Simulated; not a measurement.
A user runs the unnamed code on Ga (Cmce, 4 atoms in the cell) and asks whether the run is sound. The aim is a self-consistent single point with DFT, PBE, plane waves, PAW files.

Input:

Unnamed-code input:
```yaml
crystal:
  lattice:
    - [2.215803, -3.798610, 0.000000]
    - [2.215803, 3.798610, 0.000000]
    - [0.000000, 0.000000, 4.555044]
  atoms:
    - { symbol: Ga, position: [0.655700, 0.344300, 0.415400] }
    - { symbol: Ga, position: [0.344300, 0.655700, 0.584600] }
    - { symbol: Ga, position: [0.844300, 0.155700, 0.915400] }
    - { symbol: Ga, position: [0.155700, 0.844300, 0.084600] }
basis:
  ecutrho_ratio: 2
kpoints:
  mp_grid:
    grid: [10, 10, 9]
hamiltonian:
  xc: pbe
  pseudopotentials:
    paw: { folder: ./paw }
    kind: paw
scf:
  occupations:
    method: fermi_dirac
    width: 0.05 eV
output:
  forces: true
  eigenvalues: true
  stress: true
```

The program printed (abridged):

```
WARN basis.ecutwfc = 420 eV, the default
WARN basis.ecutrho_ratio = 2 (ecutrho = 840 eV) is below the records' recommended cutoff
settings of this run that can trade accuracy for cost: basis.ecutrho_ratio < 4. Do not mix this run's numbers with those of runs without the same settings …
Pseudopotentials: kind: paw
Pseudopotential: Ga, paw, valence charge 13
Crystal: 4 atoms, lattice volume = 76.679 Å³
Basis set: ecut = 420 eV, 1509 PW (Γ), exchange–correlation on 60×60×60 points (8 copies of the dense FFT grid, shifted against one another)
Bands: 32, of which v1, the nominal top of the filled ones, is band 26 counted from 1 (25 counted from 0)
Symmetry: 8 space group operations
Space group: Cmce (ITA 64), of the structure as read, at distance tolerance 4.2e-5 Å
k-points: 155 of 900
Initial density: superposition of atomic densities (chi_scale 0.1, normalization cell)
Initial wavefunctions: pseudopotential atomic-orbital guess
Eigensolver: davidson
Functional: x = pbe(κ = 0.804, μ = 0.2195149727645171), c = pbe(β = 0.06672455060314922)
SCF iter   1: F=—  HF=-15132.118471 eV  |F-HF|=—  |Δ(HF+E_count)|=         —  Δρ=2.97e-2  dr2=4.08e-1  ethr=3.10e-3  ⟨swp⟩=5.9  Hψ=18258  notcnv=0  defer=4
all-band conjugate gradients solve this SCF's bands
preconditioner: auto → LDOS
SCF iter   2: F=—  HF=-15132.247265 eV  |F-HF|=—  |Δ(HF+E_count)|=   1.29e-1  Δρ=2.10e-2  dr2=1.83e-1  ethr=7.85e-4  ⟨swp⟩=2.6  Hψ=11207  notcnv=0  defer=123
   [... lines left out ...]
SCF iter   6: F=—  HF=-15132.104907 eV  |F-HF|=—  |Δ(HF+E_count)|=   1.67e-4  Δρ=6.66e-5  dr2=2.41e-6  ethr=3.28e-7  ⟨swp⟩=2.0  Hψ=8872  notcnv=0  defer=123
SCF iter   7: F=—  HF=-15132.104920 eV  |F-HF|=—  |Δ(HF+E_count)|=   1.33e-5  Δρ=9.98e-6  dr2=1.00e-7  ethr=1.92e-10  ⟨swp⟩=6.2  Hψ=25337  notcnv=0
SCF iter   8: F=-15132.104920 eV  HF=-15132.104920 eV  |F-HF|=1.84e-9  |Δ(HF+E_count)|=   2.59e-9  Δρ=1.89e-6  dr2=3.73e-9  ethr=1.92e-10  ⟨swp⟩=4.5  Hψ=18800  notcnv=0
SCF 1 converged in 8 iterations: F = -15132.104920 eV  dr2 = 3.73e-9
Free energy (F): -15132.104920 eV
Internal energy: -15132.098030 eV  (E = F + TS)
E sigma→0 (E₀):  -15132.101475 eV
Entropy (-TS):   -0.006891 eV (-1.723 meV/atom)
Fermi energy:    9.368242 eV
--- Forces (eV/Å), atoms counted from 1 ---
  atom   1  Ga     0.00000000     0.00151753     0.01312178
  atom   2  Ga    -0.00000000    -0.00151753    -0.01312178
  atom   3  Ga    -0.00000000    -0.00151753     0.01312178
  atom   4  Ga     0.00000000     0.00151753    -0.01312178
--- Stress (GPa, compression-positive) ---
        4.571304      -0.000000      -0.000000
       -0.000000       3.946175       0.000000
       -0.000000       0.000000       3.223917
  P = ⅓ Tr σ = 3.9138 GPa (39.138 kbar)
  The stress holds the Pulay correction, which leaves out the density cutoff's part. Without it, at fixed plane waves, as pw.x and ABINIT print it …
settings of this run that can trade accuracy for cost: basis.ecutrho_ratio < 4. Do not mix this run's numbers with those of runs without the same settings …
```

Problem. Is anything amiss in this input, and did it matter?

Solution. The run is not sound. The fault is a density cutoff or grid that is too coarse. The charge density holds wave vectors up to twice those of the orbitals (four times the energy cutoff), and augmentation charges need more still. To fix it, restore the density cutoff. The run converged in 8 iterations without an error; against the sound input the free energy falls by 12.9 meV/atom, the pressure goes from 3.26 to 3.91 GPa and the largest force goes from 0.030 to 0.013 eV/Å. The full log also holds (shortened here): “WARN basis.ecutrho_ratio = 2 (ecutrho = 840 eV) is below the records' recommended cutoff”. At a fixed set of plane waves, without the program's Pulay estimate, the pressure is 3.86 GPa against 3.21 GPa.

An input that runs soundly differs in these lines (not the only fix; some lines may just follow from the change or write a value another way):
```diff
-basis:
-  ecutrho_ratio: 2
```

With that input, the run converged in 9 iterations: free energy E − TS (on the zero of these files) -15132.0533 eV; Fermi level (on the code's own zero) 9.37 eV; pressure 3.26 GPa; largest force (vector length) 0.030 eV/Å (DFT, PBE, plane waves, PAW files).

On the sound input: the starting cell comes from a database of computed structures (which also holds hypothetical and non-ambient phases and stackings), without a prior relaxation at this level. Its lattice was rescaled by a random factor within 2.5 % of one. With a pressure of about 3 GPa the cell is away from its equilibrium volume at this level. The unnamed code's pressure includes its estimate of the finite-basis (Pulay) stress.
